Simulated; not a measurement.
```
CELL_PARAMETERS angstrom
      3.12515     0.00000     0.00000
     -1.56258     2.70646     0.00000
      0.00000     0.00000    20.15443
ATOMIC_POSITIONS crystal
  Al 0.00000 0.00000 0.99960
  N  0.00000 0.00000 0.09433
  Al 0.66667 0.33333 0.12429
  N  0.66667 0.33333 0.21962
  Al 0.33333 0.66667 0.25015
  N  0.33333 0.66667 0.34487
  Al 0.66667 0.33333 0.37483
  N  0.66667 0.33333 0.46957
  Al 0.33333 0.66667 0.49956
  N  0.33333 0.66667 0.59430
  Al 0.66667 0.33333 0.62428
  N  0.66667 0.33333 0.71902
  Al 0.33333 0.66667 0.74901
  N  0.33333 0.66667 0.84376
  Al 0.66667 0.33333 0.87374
  N  0.66667 0.33333 0.96907
```

Method: PBE (plane waves to 420 eV, PAW). Scalar-relativistic, without spin–orbit coupling; PBE gaps are too small against experiment. Its k-point mesh 9×9×2, Fermi–Dirac width 0.01 eV.

Problem. Which polytype is this, and how does it compare with the cubic form?

Solution. AlN 8H (hchhhhhc), stacking ACBCBCBC, hexagonality 75 %, space group P3m1 (a stacking that need not occur in nature); -15.6 meV/atom against 3C, layer spacing over a = 0.8061 (ideal 0.8165).
